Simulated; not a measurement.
Start of a relaxation of (Ge)10/(AlAs)6 zinc blende (110) superlattice on GaAs (the substrate's cell is 0.1 % off cubic on its mesh, so the two in-plane strains differ):

```yaml
crystal:
  lattice:
    - [4.06417, 0.00000, 0.00000]
    - [0.00000, 5.74176, 0.00000]
    - [0.00000, 0.00000, 32.50133]
  atoms:
    - { symbol: Ge, position: [0.00000, 0.00000, 0.00000] }
    - { symbol: Ge, position: [0.50000, 0.25000, 0.00000] }
    - { symbol: Ge, position: [0.50000, 0.50000, 0.06271] }
    - { symbol: Ge, position: [0.00000, 0.75000, 0.06271] }
    - { symbol: Ge, position: [0.00000, 0.00000, 0.12542] }
    - { symbol: Ge, position: [0.50000, 0.25000, 0.12542] }
    - { symbol: Ge, position: [0.50000, 0.50000, 0.18812] }
    - { symbol: Ge, position: [0.00000, 0.75000, 0.18812] }
    - { symbol: Ge, position: [0.00000, 0.00000, 0.25083] }
    - { symbol: Ge, position: [0.50000, 0.25000, 0.25083] }
    - { symbol: Ge, position: [0.50000, 0.50000, 0.31354] }
    - { symbol: Ge, position: [0.00000, 0.75000, 0.31354] }
    - { symbol: Ge, position: [0.00000, 0.00000, 0.37625] }
    - { symbol: Ge, position: [0.50000, 0.25000, 0.37625] }
    - { symbol: Ge, position: [0.50000, 0.50000, 0.43896] }
    - { symbol: Ge, position: [0.00000, 0.75000, 0.43896] }
    - { symbol: Ge, position: [0.00000, 0.00000, 0.50166] }
    - { symbol: Ge, position: [0.50000, 0.25000, 0.50166] }
    - { symbol: Ge, position: [0.50000, 0.50000, 0.56437] }
    - { symbol: Ge, position: [0.00000, 0.75000, 0.56437] }
    - { symbol: Al, position: [0.00000, 0.00000, 0.62680] }
    - { symbol: As, position: [0.50000, 0.25000, 0.62680] }
    - { symbol: Al, position: [0.50000, 0.50000, 0.68896] }
    - { symbol: As, position: [0.00000, 0.75000, 0.68896] }
    - { symbol: Al, position: [0.00000, 0.00000, 0.75111] }
    - { symbol: As, position: [0.50000, 0.25000, 0.75111] }
    - { symbol: Al, position: [0.50000, 0.50000, 0.81326] }
    - { symbol: As, position: [0.00000, 0.75000, 0.81326] }
    - { symbol: Al, position: [0.00000, 0.00000, 0.87542] }
    - { symbol: As, position: [0.50000, 0.25000, 0.87542] }
    - { symbol: Al, position: [0.50000, 0.50000, 0.93757] }
    - { symbol: As, position: [0.00000, 0.75000, 0.93757] }
```

Method: PBE (plane waves to 420 eV, PAW). Spin–orbit coupling is left out. Its k-point mesh 8×6×1, Fermi–Dirac width 0.01 eV.

Held fixed: cell quantities a, b, angles; free forces relaxed under 0.02 eV/Å.

### Question
What does it relax into, and how much energy is released?

### Answer
The energy falls by 0.064 eV, and the end has space group Pmn2_1, which the start had and the run cannot lower.

```yaml
crystal:
  lattice:
    - [4.06417, 0.00000, 0.00000]
    - [0.00000, 5.74176, 0.00000]
    - [0.00000, 0.00000, 32.57234]
  atoms:
    - { symbol: Ge, position: [0.00000, 0.00037, 0.00194] }
    - { symbol: Ge, position: [0.50000, 0.25011, 0.99931] }
    - { symbol: Ge, position: [0.50000, 0.48622, 0.06324] }
    - { symbol: Ge, position: [0.00000, 0.73679, 0.06291] }
    - { symbol: Ge, position: [0.00000, 0.98910, 0.12539] }
    - { symbol: Ge, position: [0.50000, 0.23944, 0.12595] }
    - { symbol: Ge, position: [0.50000, 0.48908, 0.18846] }
    - { symbol: Ge, position: [0.00000, 0.73945, 0.18808] }
    - { symbol: Ge, position: [0.00000, 0.98918, 0.25073] }
    - { symbol: Ge, position: [0.50000, 0.23957, 0.25103] }
    - { symbol: Ge, position: [0.50000, 0.48918, 0.31364] }
    - { symbol: Ge, position: [0.00000, 0.73957, 0.31334] }
    - { symbol: Ge, position: [0.00000, 0.98908, 0.37591] }
    - { symbol: Ge, position: [0.50000, 0.23945, 0.37629] }
    - { symbol: Ge, position: [0.50000, 0.48910, 0.43898] }
    - { symbol: Ge, position: [0.00000, 0.73944, 0.43842] }
    - { symbol: Ge, position: [0.00000, 0.98622, 0.50113] }
    - { symbol: Ge, position: [0.50000, 0.23679, 0.50146] }
    - { symbol: Ge, position: [0.50000, 0.50037, 0.56243] }
    - { symbol: Ge, position: [0.00000, 0.75011, 0.56506] }
    - { symbol: Al, position: [0.00000, 0.01069, 0.62649] }
    - { symbol: As, position: [0.50000, 0.26213, 0.62697] }
    - { symbol: Al, position: [0.50000, 0.51832, 0.68876] }
    - { symbol: As, position: [0.00000, 0.76694, 0.68951] }
    - { symbol: Al, position: [0.00000, 0.01664, 0.75151] }
    - { symbol: As, position: [0.50000, 0.26597, 0.75073] }
    - { symbol: Al, position: [0.50000, 0.51664, 0.81287] }
    - { symbol: As, position: [0.00000, 0.76597, 0.81364] }
    - { symbol: Al, position: [0.00000, 0.01832, 0.87561] }
    - { symbol: As, position: [0.50000, 0.26694, 0.87486] }
    - { symbol: Al, position: [0.50000, 0.51069, 0.93788] }
    - { symbol: As, position: [0.00000, 0.76213, 0.93740] }
```
